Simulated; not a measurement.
Starting geometry of a relaxation of a model of amorphous Se$_{50}$S$_{10}$, as a machine-learned potential (CHGNet) left it. It is a model cell: composition and target density (3.994 g/cm³) were chosen by hand, and all elements were melted together. The cell below is much less dense than that target, so much of its shrinkage on relaxing only makes up for the way it was prepared.

```
SSe5
1.0
   13.67100     0.00000     0.00000
    0.00000    13.67100     0.00000
    0.00000     0.00000    13.67100
Se S
50 10
Direct
  0.52947   0.02372   0.38049
  0.79208   0.94235   0.78896
  0.33360   0.22852   0.90264
  0.25518   0.47495   0.24371
  0.12054   0.72782   0.01263
  0.36096   0.43962   0.37903
  0.11705   0.98828   0.48138
  0.18932   0.31084   0.86993
  0.67801   0.58882   0.64882
  0.70151   0.16567   0.62488
  0.46695   0.86441   0.51627
  0.09408   0.73261   0.53413
  0.21146   0.41558   0.73037
  0.00450   0.68426   0.67392
  0.01369   0.10714   0.82816
  0.41499   0.51165   0.18214
  0.85403   0.84050   0.32667
  0.21323   0.87139   0.14892
  0.16124   0.06426   0.63570
  0.78166   0.01134   0.61636
  0.84248   0.08044   0.86832
  0.05550   0.38911   0.27565
  0.58130   0.17553   0.31251
  0.29114   0.07174   0.96865
  0.26430   0.43377   0.52443
  0.57621   0.56837   0.86040
  0.71781   0.10059   0.46424
  0.13650   0.58535   0.61588
  0.43507   0.97965   0.98401
  0.56971   0.65322   0.52163
  0.75545   0.45156   0.91031
  0.72636   0.28158   0.93883
  0.26603   0.94581   0.55562
  0.51547   0.05266   0.20979
  0.80249   0.71926   0.21412
  0.12196   0.04044   0.26030
  0.02519   0.23335   0.19896
  0.49222   0.79770   0.66753
  0.41104   0.50230   0.00874
  0.54269   0.01210   0.84801
  0.65235   0.47253   0.52295
  0.59562   0.38943   0.98301
  0.36612   0.38434   0.65849
  0.42165   0.90521   0.79109
  0.19655   0.84116   0.32973
  0.93959   0.28395   0.34444
  0.81496   0.36379   0.50395
  0.95657   0.69431   0.05955
  0.87862   0.87943   0.15959
  0.99834   0.70442   0.89092
  0.32568   0.80238   0.24174
  0.18721   0.18062   0.25442
  0.70105   0.39421   0.12645
  0.82818   0.42574   0.06952
  0.07453   0.97971   0.75930
  0.69191   0.79629   0.10211
  0.69586   0.61860   0.43019
  0.70289   0.92436   0.16716
  0.46563   0.64463   0.94111
  0.83052   0.28921   0.63768
```

Computed with PBE-D3(BJ), scalar-relativistic without spin-orbit coupling, PAW (unnamed code default set, large-core Se) (plane waves to 420 eV). Sampling: one k-point at (1/4, 1/4, 1/4); Fermi-Dirac width 0.05 eV; no spin polarisation. The cell may change its volume and shape.

Bonds are counted up to Se-Se 2.72 Å, Se-S 2.52 Å, S-S 2.26 Å.

What does the relaxation do?

The energy falls by 433 meV/atom in 80 steps, and the largest force component goes from 2.61 to 0.015 eV/Å. Self-consistency was reached. The volume changes by -34.7 %, to 1667.4 Å³ (the energy change holds a step of up to some meV/atom where a fresh plane-wave basis is taken at the new cell). Stress components of up to 0.0 GPa stay. Mean coordination at one set of cut-offs (metal atoms count anions alone where O, N, F or Cl are present): Se 2.16 to 2.04, S 2.00 to 1.80. A later run seeded with moments lost them.

Which 6 atoms move most, and how (Å, apart from the cell's own change and a common shift)?


```
atom     dx     dy     dz
----  -----  -----  -----
Se50   0.05  -2.38  -0.95
Se15   0.54  -1.26   1.83
Se22  -0.62   1.88   0.94
S60    2.11  -0.42   0.09
S52   -0.29   1.40  -1.30
Se37  -0.22   1.47  -1.16
```
